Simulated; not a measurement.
Band offset of GaN/ZnO (11-20) on ZnO by the potential line-up, from a (11-20) superlattice of 7 layers of GaN and 7 of ZnO (both in the wurtzite type), in-plane lattice that of ZnO; the cell holds Ga14N14Zn14O14. Offsets are the edge of ZnO less that of GaN.

Methods: PBE (plane waves to 420 eV, PAW); HSE06 (plane waves to 420 eV, PAW). Geometries and values that name no level are of the first. Spin–orbit coupling is left out; PBE gaps are too small against experiment. Its k-point mesh 4×5×1, Fermi–Dirac width 0.01 eV. HSE06 ran on meshes of its own (4×4×6); its edges and gaps are taken over the mesh and over extra points off it, mostly where PBE has its edges.

```tsv
quantity (eV)	GaN	ZnO
valence edge over the bulk's mean potential (HSE06)	3.211	1.813
conduction edge over the same (HSE06)	5.900	4.239
```

In the superlattice the mean electrostatic potential energy in ZnO lies +0.444 eV against that in GaN (PBE).

Question: Work out the offsets and the type of alignment.

Answer: Valence: 1.813 − (3.211) + (+0.444) = -0.95 eV. Conduction: 4.239 − (5.900) + (+0.444) = -1.22 eV. The junction is type II (staggered).
